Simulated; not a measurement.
**GaAs under a change: biaxial strain −1.25 %, plane normal [111], relaxed out of plane**

The parent structure is GaAs in the zinc blende structure (space group F-43m, No. 216; a = 5.659 Å). Axes: x, y, z lie along the cube axes.

Modification: biaxial strain −1.25 %, plane normal [111], relaxed out of plane (Cartesian); in-plane vectors clamped, the third vector and the atoms free.

Method: DFT with PBEsol, PAW potentials and a 420 eV plane-wave cutoff, spin-orbit coupling left out. k-mesh 10×10×10 (Γ-centred); smearing 0.05 eV (Fermi–Dirac).

| quantity | base | changed | shift |
|---|---|---|---|
| volume per atom | 22.65 Å³ | 22.22 Å³ | -0.43 Å³ |
| space group | F-43m (No. 216) | R3m (No. 160) | – |
| shortest interatomic distance | 245.0 pm | 243.1 pm | -1.97 pm |
| energy relative to the base (free energy F) | 0 meV/atom | +3.7 meV/atom | +3.7 meV/atom |
| pressure (mean of the normal stresses, compression positive) | 0.00 GPa | 1.41 GPa | +1.403 GPa |
| band gap | 0.42 eV | 0.50 eV | +0.08 eV |
| gap character | direct at Γ | direct at Γ | – |
| electron mass | 0.025 mₑ (at Γ) | about 0.03 mₑ (at Γ) | – |
| valence-band top at Γ (three highest levels, from the VBM) | 0.00, 0.00, 0.00 eV | 0.00, 0.00, -0.16 eV | – |
| valley order (the lowest conduction-band minima on the path, energy above the VBM, named in the base's zone) | Γ 0.42 eV; L along ⟨111⟩ 0.92 eV; a point along ⟨100⟩, about 1.0 Å⁻¹ from Γ 1.32 eV | Γ 0.50 eV; L along [1-11] 0.86 eV; L along [111] 1.10 eV; a point along [100], about 1.0 Å⁻¹ from Γ 1.22 eV | – |
| out-of-plane strain | – | +0.59 % | – |
| ratio −ε⊥/ε∥ | – | 0.47 | – |
| mean in-plane stress (compression positive) | – | +2.1 GPa | – |

Final structure (turned so that z lies along the plane normal):

```
CELL_PARAMETERS angstrom
      3.95147     0.00000     0.00000
      1.97573     3.42207     0.00000
      1.97573    -1.14069     3.28643
ATOMIC_POSITIONS crystal
  Ga 0.99825 0.00088 0.00263
  As 0.50175 0.24912 0.74737
```

Masses are band curvatures over ±0.01 Å⁻¹ around the edge. Whether these cells are dynamically stable was not tested. k-point labels follow each cell's own Brillouin zone.
